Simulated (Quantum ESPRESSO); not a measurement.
# Worked example: self-consistent single point of Mg₂ZnSb₂ (P3m1, 5 atoms in the cell) in Quantum ESPRESSO

Method: LDA (PZ), GBRV 1.5 ultrasoft (LDA) pseudopotentials (plane waves; Quantum ESPRESSO).

Input:

```fortran
&CONTROL
   calculation = 'scf',
   prefix = 'mg2znsb2',
   outdir = './tmp',
   pseudo_dir = './',
   tprnfor = .true.,
   tstress = .true.,
/
&SYSTEM
   ibrav = 0,
   nat = 5,
   ntyp = 3,
   ecutwfc = 50,
   ecutrho = 250,
   occupations = 'smearing',
   smearing = 'fermi-dirac',
   degauss = 0.0099958,
/
&ELECTRONS
   conv_thr = 1.0d-10,
/
ATOMIC_SPECIES
Mg    24.3050  mg_lda_v1.4.uspp.F.UPF
Zn    65.3800  zn_lda_v1.uspp.F.UPF
Sb   121.7600  sb_lda_v1.4.uspp.F.UPF
CELL_PARAMETERS {bohr}
   8.3851688264     0.0000000000     0.0000000000
  -4.1925844132     7.2617692186     0.0000000000
   0.0000000000     0.0000000000    13.7297673639
ATOMIC_POSITIONS {crystal}
Mg    0.3333333333    0.6666666667    0.3767000000
Mg    0.6666666667    0.3333333333    0.0096900000
Zn    0.0000000000    0.0000000000    0.6229900000
Sb    0.0000000000    0.0000000000    0.2269500000
Sb    0.3333333333    0.6666666667    0.7636700000
K_POINTS {automatic}
7 7 3  0 0 0
```

Output, abridged:

```
     Message from routine setup:
     using ibrav=0 with symmetry is DISCOURAGED, use correct ibrav instead
     G-vector sticks info
     --------------------
     sticks:   dense  smooth     PW     G-vecs:    dense   smooth      PW
     Sum        1213     955    271                55785    39859    6051

     bravais-lattice index     =            0
     lattice parameter (alat)  =       8.3852  a.u.
     unit-cell volume          =     836.0215 (a.u.)^3
     number of atoms/cell      =            5
     number of atomic types    =            3
     number of electrons       =        70.00
     number of Kohn-Sham states=           42
     kinetic-energy cutoff     =      50.0000  Ry
     charge density cutoff     =     250.0000  Ry
     scf convergence threshold =      1.0E-10
     mixing beta               =       0.7000
     number of iterations used =            8  plain     mixing
     Exchange-correlation=  SLA  PZ   NOGX NOGC
                           (   1   1   0   0   0   0   0)

     crystal axes: (cart. coord. in units of alat)
               a(1) = (   1.000000   0.000000   0.000000 )
               a(2) = (  -0.500000   0.866025   0.000000 )
               a(3) = (   0.000000   0.000000   1.637387 )

     reciprocal axes: (cart. coord. in units 2 pi/alat)
               b(1) = (  1.000000  0.577350 -0.000000 )
               b(2) = (  0.000000  1.154701  0.000000 )
               b(3) = (  0.000000 -0.000000  0.610729 )

     ./mg_lda_v1.4.uspp.F.UPF
     Pseudo is Ultrasoft, Zval = 10.0
     Using radial grid of  821 points,  7 beta functions with:
     Q(r) pseudized with  8 coefficients,  rinner =    1.200   1.200   1.200
                                                       1.200   1.200

     ./zn_lda_v1.uspp.F.UPF
     Pseudo is Ultrasoft, Zval = 20.0
     Using radial grid of  943 points,  6 beta functions with:
     Q(r) pseudized with  8 coefficients,  rinner =    1.100   1.100   1.100
                                                       1.100   1.100

     ./sb_lda_v1.4.uspp.F.UPF
     Pseudo is Ultrasoft + core correction, Zval = 15.0
     Using radial grid of  891 points,  6 beta functions with:
     Q(r) pseudized with  8 coefficients,  rinner =    1.350   1.350   1.350
                                                       1.350   1.350

     atomic species   valence    mass     pseudopotential
     Mg               10.00    24.30500     Mg( 1.00)
     Zn               20.00    65.38000     Zn( 1.00)
     Sb               15.00   121.76000     Sb( 1.00)

      6 Sym. Ops. (no inversion) found

   Cartesian axes

     site n.     atom                  positions (alat units)
         1        Mg     tau(   1) = (  -0.0000000   0.5773503   0.6168037  )
         2        Mg     tau(   2) = (   0.5000000   0.2886751   0.0158663  )
         3        Zn     tau(   3) = (   0.0000000   0.0000000   1.0200758  )
         4        Sb     tau(   4) = (   0.0000000   0.0000000   0.3716050  )
         5        Sb     tau(   5) = (  -0.0000000   0.5773503   1.2504234  )

     number of k points=    20  Fermi-Dirac smearing, width (Ry)=  0.0100
                       cart. coord. in units 2pi/alat
        k(    1) = (   0.0000000   0.0000000   0.0000000), wk =   0.0136054
        k(    2) = (   0.0000000   0.0000000   0.2035764), wk =   0.0272109
        k(    3) = (   0.0000000   0.1649572   0.0000000), wk =   0.0816327
   [... 17 lines left out ...]

     Dense  grid:    55785 G-vectors     FFT dimensions: (  45,  45,  72)

     Smooth grid:    39859 G-vectors     FFT dimensions: (  40,  40,  64)

     Initial potential from superposition of free atoms

     starting charge      67.3995, renormalised to      70.0000

     Self-consistent Calculation

     iteration #  1     ecut=    50.00 Ry     beta= 0.70
     Davidson diagonalization with overlap
     ethr =  1.00E-02,  avg # of iterations =  6.2

     total energy              =    -998.61425905 Ry
     estimated scf accuracy    <     100.14465337 Ry

     iteration #  2     ecut=    50.00 Ry     beta= 0.70
     Davidson diagonalization with overlap
     ethr =  1.00E-02,  avg # of iterations = 10.0

     total energy              =   -1025.25064976 Ry
     estimated scf accuracy    <     475.63723883 Ry

     iteration #  3     ecut=    50.00 Ry     beta= 0.70
     Davidson diagonalization with overlap
     ethr =  1.00E-02,  avg # of iterations =  7.3

     total energy              =   -1079.24495499 Ry
     estimated scf accuracy    <      82.47802639 Ry

   [... 15 blocks of this kind left out ...]

     iteration # 19     ecut=    50.00 Ry     beta= 0.70
     Davidson diagonalization with overlap
     ethr =  5.74E-12,  avg # of iterations =  3.0

     total energy              =   -1080.59742001 Ry
     estimated scf accuracy    <          2.5E-10 Ry

     iteration # 20     ecut=    50.00 Ry     beta= 0.70
     Davidson diagonalization with overlap
     ethr =  3.54E-13,  avg # of iterations =  2.1

     End of self-consistent calculation

          k = 0.0000 0.0000 0.0000 (  4963 PWs)   bands (ev):

  -117.4675 -72.0928 -72.0892 -72.0892 -68.0545 -67.5087 -35.4838 -35.4791
   -35.4791 -34.9467 -34.9467 -34.9421 -20.3324 -20.3324 -20.3210 -20.3116
   -20.3116 -20.2258 -20.2243 -20.2243 -20.1868 -20.1868  -2.7134  -1.4891
     0.6294   0.6294   0.7232   0.7232   0.7783   2.5772   7.1233   7.1233
     7.9856   8.0470   8.0470   8.5295   9.4638  11.2762  11.2762  11.6113
    12.1494  12.1494

          k = 0.0000 0.0000 0.2036 (  4987 PWs)   bands (ev):

  -117.4675 -72.0929 -72.0892 -72.0892 -68.0545 -67.5087 -35.4838 -35.4791
   -35.4791 -34.9467 -34.9467 -34.9422 -20.3324 -20.3324 -20.3210 -20.3116
   -20.3116 -20.2258 -20.2243 -20.2243 -20.1868 -20.1868  -2.4822  -1.8833
     0.6292   0.6292   0.6858   0.7228   0.7228   3.5969   5.9028   7.2815
     7.2815   7.8651   7.8651   9.0045  10.1643  10.9798  10.9798  11.6305
    11.9803  11.9803

   [... 18 blocks of this kind left out ...]

     the Fermi energy is     8.0016 ev

!    total energy              =   -1080.59742001 Ry
     estimated scf accuracy    <          6.1E-12 Ry
     smearing contrib. (-TS)   =      -0.00369816 Ry
     internal energy E=F+TS    =   -1080.59372185 Ry

     The total energy is F=E-TS. E is the sum of the following terms:
     one-electron contribution =    -853.17148977 Ry
     hartree contribution      =     442.03214538 Ry
     xc contribution           =    -161.21376119 Ry
     ewald contribution        =    -508.24061628 Ry

     convergence has been achieved in  20 iterations

     Forces acting on atoms (cartesian axes, Ry/au):

     atom    1 type  1   force =     0.00000000    0.00000000    0.00103999
     atom    2 type  1   force =     0.00000000    0.00000000   -0.00005368
     atom    3 type  2   force =     0.00000000    0.00000000   -0.00032801
     atom    4 type  3   force =     0.00000000   -0.00000000   -0.00101794
     atom    5 type  3   force =     0.00000000    0.00000000    0.00035965

     Total force =     0.001535     Total SCF correction =     0.000010

          total   stress  (Ry/bohr**3)                   (kbar)     P=      -26.03
  -0.00018406  -0.00000000   0.00000000          -27.08       -0.00        0.00
  -0.00000000  -0.00018406   0.00000000           -0.00      -27.08        0.00
  -0.00000000  -0.00000000  -0.00016267           -0.00       -0.00      -23.93

   JOB DONE.
```

The run converged in 20 iterations.

The starting cell comes from a database of computed structures (which also holds hypothetical and non-ambient phases and stackings), without a prior relaxation at this level. The run gives no clean gap (levels at the Fermi energy touch, overlap or are partly filled at this smearing), which alone does not show that the compound is a metal.

Cost on one core of a shared machine: roughly 3 min.
